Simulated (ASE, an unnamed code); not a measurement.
One thermal frame of CoSi2 (fluorite type), cell Co32Si64, begun in the crystal structure [in the CHGNet run: it stayed crystalline; mean temperature 300 K (target 300 K); density 4.91 g/cm³], 300 K, computed in the unnamed code (plane waves, PAW) at several levels on the same positions and k-sampling (one point, (1/4, 1/4, 1/4)); no spin polarisation or spin-orbit coupling.

The frame comes from MD with CHGNet (ASE). The base level is PBE (cutoff 420 eV), whose static pressure on this k-sampling is 0.8 GPa. On the run's last frame a denser k-mesh moved the forces by 0.032 eV/Å rms, the static pressure by -0.09 GPa and the free energy by 2 meV/atom, which is about how far such values are converged. CHGNet's forces on these frames are only 0.47 times the DFT ones, so the atoms are displaced more than DFT's own dynamics would at this temperature. That check is the base level's. Differences between levels on one k-sampling err less than the absolute values. Cutoffs of the other levels: 500 eV for r2SCAN, the files' default (420 eV for most) otherwise. Volume per atom 12.98 Å³.

```tsv
level	static pressure less the base's (GPa)	rms force change from the base (eV/Å)	cost
PBE	0	0	(base)
r2SCAN	?	0.03	around 7 core-minutes (rough)
```

Complete the blanks.


- r2SCAN, static pressure less the base's (GPa): -4.6

The unnamed code is a program for electronic structure.
